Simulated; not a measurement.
Start from TiS2 in the CdI2 type structure (space group P-3m1, No. 164; a = 3.360 Å, c = 5.523 Å; layered, stacked along the Cartesian z axis).

All numbers come from PBE-D3(BJ) (PAW; 420 eV plane waves; no SOC), earlier PAW set.

One change was made to it. Results:

```csv
quantity,base,after
gap character,absent,"indirect, K–Γ (68 % along) → A"
lattice parameter a,3.360 Å,2.974 Å
band gap,zero,2.51 eV
```

Which of these changes matches the shifts?
A. S → O
B. Ti → Sn
C. Ti → Zr

A, S → O. For comparison, the band gap in the other runs: Ti → Sn gives 1.27 eV; Ti → Zr gives 0.66 eV.

Stability against distortions was not tested. As relaxed here, TiO2 is a hypothetical phase, not in the database extracts checked. All final runs are without spin polarisation. The zero or small gap of TiS2 can change with the level of theory.
